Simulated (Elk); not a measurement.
## Short convergence ladders for Fe (Im-3m, 1 atom in the cell)

```yaml
crystal:
  lattice:
    - [-1.43070, 1.43070, 1.43070]
    - [1.43070, -1.43070, 1.43070]
    - [1.43070, 1.43070, -1.43070]
  atoms:
    - { symbol: Fe, position: [0.00000, 0.00000, 0.00000], spin: 2.5 }
```
(The spins are starting values, not results. Most runs below lost their moment and ended non-magnetic, whereas the ground state of bcc Fe is ferromagnetic.)

Base method: PBE, all-electron FP-LAPW, Elk's shipped species files, APW+lo basis with extra local orbitals in Elk 10.2.4.

Base settings: xctype = 20; spinpol = true; rgkmax = 8; stype = 3; swidth = 0.00367493 Ha; ngridk = 10 10 10; reducebf = 0.8; gmaxvr = 16 1/bohr; nxlo = 2; lorbcnd = true.

**Shifted k-point meshes**

In this ladder: vkloff = 0.5 0.5 0.5.

Only quantities that move along the ladder and can be compared are tabulated.

The runs at 3 3 3 and 7 7 7 kept a moment, while the others ended non-magnetic. Steps between the two kinds of row are changes of state, not convergence errors, and the vanishing moment on fine meshes is not the converged moment of Fe.

```csv
ngridk,free energy less the last step's (meV/atom),net moment (μB/atom)
3 3 3,-765.26,1.336
5 5 5,34.73,0.000
7 7 7,-491.29,2.164
9 9 9,-7.98,0.001
11 11 11,1.87,0.001
14 14 14,0.43,0.000
17 17 17,0.05,0.000
28 28 28,0.00,0.000
```

Coarsest ngridk that holds the free energy of the non-magnetic state within 0.5 meV/atom of the last step, with all finer ones: 14 14 14; the step before is off by 1.9 meV/atom.

**The width of Fermi-Dirac smearing**

In this ladder: ngridk = 16 16 16.

Narrow widths need finer meshes than wide ones, so the last steps can hold mesh noise.

Only quantities that move along the ladder and can be compared are tabulated; pressure and forces are left out, as mesh noise rules them at narrow widths.

```tsv
swidth	free energy less the last step's (meV/atom)	energy extrapolated to zero width less the last step's (meV/atom)
0.0367493 Ha	-3043.32	-690.53
0.0183747 Ha	-976.82	-207.92
0.0110248 Ha	-390.54	-74.28
0.00734986 Ha	-163.72	-25.11
0.00367493 Ha	0.00	0.00
```

Widest swidth that holds the energy extrapolated to zero width within 2 meV/atom: not settled: the last two steps still differ by 25 meV/atom, over half the tolerance, so the ladder does not show it.

Widest swidth that holds the free energy within 5 meV/atom: not settled: the last two steps still differ by 160 meV/atom, over half the tolerance, so the ladder does not show it.

The extrapolation to zero width removes most of the smearing's effect on the energy.

**The SCF threshold**

Moved along: epsengy.

The mesh stays at the base's, so the ladder's end is converged at best in this setting alone.

Only quantities that move along the ladder and can be compared are tabulated.

| epspot | free energy less the last step's (meV/atom) | net moment (μB/atom) |
|---|---|---|
| 3.7e-05 Ha | 6.13 | 0.020 |
| 3.7e-06 Ha | -0.08 | 0.000 |
| 3.7e-07 Ha | 0.04 | 0.000 |
| 3.7e-08 Ha | 0.00 | 0.000 |
| 3.7e-09 Ha | 0.00 | 0.000 |

Coarsest epspot that holds the free energy within 2 meV/atom of the last step, with all finer ones: 3.7e-06 Ha; the step before is off by 6.1 meV/atom.

Coarsest epspot that holds the net moment within 0.01 μB/atom of the last step, with all finer ones: 3.7e-06 Ha; the step before is off by 0.020 μB/atom.

On the base run: the starting cell has typed, rounded lattice constants, without a prior relaxation at this level. Its lattice was rescaled by up to half a per cent. The starting moments vanished: the run ended non-magnetic, which is not the ground state of bcc Fe, a ferromagnet. Values depend on the basis (sphere radii, cutoffs, local orbitals), which need not be converged.

Left out of this page: 2 runs of the series outside the window shown, repeating another row's setting, or not comparable; 3 runs of the series failed or unconverged.
